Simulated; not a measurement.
A computed series for HfO2: response to strain

The parent structure is HfO₂ (space group P4_2/nmc, No. 137; a = 3.604 Å, c = 5.264 Å). Axes: x, y, z lie along a, b, c of the conventional cell.

Strains are applied to the cell and any free atomic positions relax; under biaxial strain the out-of-plane vector relaxes too.

Levels (PAW): PBE (420 eV, without spin-orbit coupling); r2SCAN (500 eV, no spin-orbit coupling).

The base cell above is that of PBE; each level relaxes its own structures.

Notes on the quantities. pressure: mean of the normal stresses, compression positive.

```csv
case,"pressure, PBE","pressure, r2SCAN"
"biaxial strain −4.44 %, plane normal [001], relaxed out of plane",18.30 GPa,20.31 GPa
"biaxial strain −2.39 %, plane normal [001], relaxed out of plane",9.40 GPa,10.41 GPa
isotropic strain −0.33 %,1.89 GPa,2.13 GPa
isotropic strain −0.29 %,1.65 GPa,1.86 GPa
"strain tensor (xx, yy, zz, yz, xz, xy) = (−0.29, −0.14, +0.84, −0.34, +0.68, +0.74) %",0.01 GPa,-0.08 GPa
tensor shear ε_xz = −1.42 %,0.37 GPa,0.34 GPa
tensor shear ε_yz = +0.66 %,0.08 GPa,0.08 GPa
tensor shear ε_xy = −0.89 %,0.01 GPa,0.02 GPa
```

The two levels differ by at most about 2.01 GPa. Near ties aside, they put the cases in the same order.

Whether these cells are dynamically stable was not tested. This is not the structure that HfO2 has at room temperature and ambient pressure.
